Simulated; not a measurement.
```yaml
crystal:
  lattice:
    - [3.93647, 0.00000, 0.00000]
    - [0.00000, 3.93647, 0.00000]
    - [0.00000, 0.00000, 19.82393]
  atoms:
    - { symbol: Sr, position: [0.00000, 0.00000, 0.99958] }
    - { symbol: O, position: [0.50000, 0.50000, 0.99955] }
    - { symbol: Ti, position: [0.50000, 0.50000, 0.09890] }
    - { symbol: O, position: [0.50000, 0.00000, 0.09891] }
    - { symbol: O, position: [0.00000, 0.50000, 0.09891] }
    - { symbol: Sr, position: [0.00000, 0.00000, 0.19814] }
    - { symbol: O, position: [0.50000, 0.50000, 0.19814] }
    - { symbol: Ti, position: [0.50000, 0.50000, 0.29743] }
    - { symbol: O, position: [0.50000, 0.00000, 0.29743] }
    - { symbol: O, position: [0.00000, 0.50000, 0.29743] }
    - { symbol: Sr, position: [0.00000, 0.00000, 0.39673] }
    - { symbol: O, position: [0.50000, 0.50000, 0.39672] }
    - { symbol: Ti, position: [0.50000, 0.50000, 0.49597] }
    - { symbol: O, position: [0.50000, 0.00000, 0.49595] }
    - { symbol: O, position: [0.00000, 0.50000, 0.49595] }
    - { symbol: Sr, position: [0.00000, 0.00000, 0.59528] }
    - { symbol: O, position: [0.50000, 0.50000, 0.59531] }
    - { symbol: Ti, position: [0.50000, 0.50000, 0.69426] }
    - { symbol: O, position: [0.50000, 0.00000, 0.69314] }
    - { symbol: O, position: [0.00000, 0.50000, 0.69314] }
    - { symbol: Ba, position: [0.00000, 0.00000, 0.79743] }
    - { symbol: O, position: [0.50000, 0.50000, 0.79743] }
    - { symbol: Ti, position: [0.50000, 0.50000, 0.90060] }
    - { symbol: O, position: [0.50000, 0.00000, 0.90173] }
    - { symbol: O, position: [0.00000, 0.50000, 0.90173] }
```

Level of theory: PBE (plane waves to 420 eV, PAW). No spin–orbit coupling; the runs are not spin-polarised; PBE gaps are too small against experiment. Its k-point mesh 6×6×2, Fermi–Dirac width 0.01 eV.

Question: This cell holds two materials in layers. Name them, and give its gap.

Answer: A (001) superlattice of 4 unit cells of SrTiO3 and 1 of BaTiO3 (both in the cubic perovskite type), in-plane lattice that of SrTiO3; the cell holds Sr4O15Ti5Ba1 (BaTiO3 held in this type, which need not be the stable form; untilted and non-polar, as the cell's symmetry holds it, where a distortion can lie lower).
* **strain of bulk BaTiO3 held on this lattice, in plane and along the normal**: -2.06 %, then +1.61 %
* **PBE gap of the superlattice over the mesh and listed points off it**: 1.82 eV
